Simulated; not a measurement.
Data:

```xyz
4
Lattice="4.1696 0.0000 0.0000 -2.0848 3.6110 0.0000 0.0000 0.0000 6.6834" Properties=species:S:1:pos:R:3 pbc="T T T"
Mg     2.0848     1.2037     3.3229
Mg     0.0000     2.4073     6.6646
Se     2.0848     1.2037     5.8668
Se     0.0000     2.4073     2.5251
```

Level of theory: PBEsol with spin-orbit coupling, rigid bands (plane waves, PAW). Condition of this run: hydrostatic pressure 2 GPa (the target of the relaxation). Geometry: cell and atoms relaxed with PBEsol, then loaded as said.

**Question.** What conductivity effective mass do dilute electrons have at 300 K?

**Answer.** 0.20 (x), 0.20 (y), 0.190 (z) mₑ.

**Question.** What conductivity effective mass do dilute holes have at 300 K?

**Answer.** 2.3 (x), 2.3 (y), 0.54 (z) mₑ.

**Question.** And the band gap?

**Answer.** 2.58 eV at this level; semilocal functionals usually fall short of the measured gap.

Rigid bands, one relaxation time for all states, no polarons.

MgSe under load (space group P6_3mc) is not the form stable at room temperature and pressure; it is a metastable, high-pressure, high- or low-temperature or hypothetical form.
